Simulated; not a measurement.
```yaml
crystal:
  lattice:
    - [4.06308, 0.00000, 0.00000]
    - [-2.03154, 3.51873, 0.00000]
    - [0.00000, 0.00000, 59.94078]
  atoms:
    - { symbol: Ga, position: [0.00000, 0.00000, 0.00006] }
    - { symbol: As, position: [0.00000, 0.00000, 0.04159] }
    - { symbol: Ga, position: [0.33333, 0.66667, 0.05542] }
    - { symbol: As, position: [0.33333, 0.66667, 0.09691] }
    - { symbol: Ga, position: [0.66667, 0.33333, 0.11074] }
    - { symbol: As, position: [0.66667, 0.33333, 0.15224] }
    - { symbol: Ga, position: [0.00000, 0.00000, 0.16608] }
    - { symbol: As, position: [0.00000, 0.00000, 0.20757] }
    - { symbol: Ga, position: [0.33333, 0.66667, 0.22141] }
    - { symbol: As, position: [0.33333, 0.66667, 0.26291] }
    - { symbol: Ga, position: [0.66667, 0.33333, 0.27675] }
    - { symbol: As, position: [0.66667, 0.33333, 0.31826] }
    - { symbol: Ga, position: [0.00000, 0.00000, 0.33209] }
    - { symbol: As, position: [0.00000, 0.00000, 0.37360] }
    - { symbol: Ga, position: [0.33333, 0.66667, 0.38743] }
    - { symbol: As, position: [0.33333, 0.66667, 0.42895] }
    - { symbol: Ga, position: [0.66667, 0.33333, 0.44277] }
    - { symbol: As, position: [0.66667, 0.33333, 0.48429] }
    - { symbol: Ga, position: [0.00000, 0.00000, 0.49811] }
    - { symbol: As, position: [0.00000, 0.00000, 0.53963] }
    - { symbol: Ga, position: [0.33333, 0.66667, 0.55345] }
    - { symbol: As, position: [0.33333, 0.66667, 0.59497] }
    - { symbol: Ga, position: [0.66667, 0.33333, 0.60879] }
    - { symbol: As, position: [0.66667, 0.33333, 0.65031] }
    - { symbol: Ga, position: [0.00000, 0.00000, 0.66412] }
    - { symbol: As, position: [0.00000, 0.00000, 0.70565] }
    - { symbol: Ga, position: [0.33333, 0.66667, 0.71946] }
    - { symbol: As, position: [0.33333, 0.66667, 0.76099] }
    - { symbol: Ga, position: [0.66667, 0.33333, 0.77480] }
    - { symbol: As, position: [0.66667, 0.33333, 0.81633] }
    - { symbol: Ga, position: [0.00000, 0.00000, 0.83016] }
    - { symbol: As, position: [0.00000, 0.00000, 0.87170] }
    - { symbol: Ga, position: [0.33333, 0.66667, 0.88549] }
    - { symbol: As, position: [0.33333, 0.66667, 0.92676] }
    - { symbol: In, position: [0.66667, 0.33333, 0.94482] }
    - { symbol: P, position: [0.66667, 0.33333, 0.98779] }
```

Method: PBE (plane waves to 420 eV, PAW). Spin–orbit coupling is left out; PBE gaps are too small against experiment. Its k-point mesh 9×9×1, Fermi–Dirac width 0.01 eV.

### Question
This cell holds two materials in layers. Name them, and give its gap.

### Answer
A (111) superlattice of 17 double layers of GaAs and 1 of InP (both in the zinc blende type), in-plane lattice that of GaAs; the cell holds Ga17As17In1P1.
| Quantity | Result |
|---|---|
| strain of bulk InP held on this lattice, in plane and along the normal | -3.59 %, then +2.09 % |
| PBE gap of the superlattice over the mesh and listed points off it | under 0.05 eV, a closing that PBE's small gaps can cause |
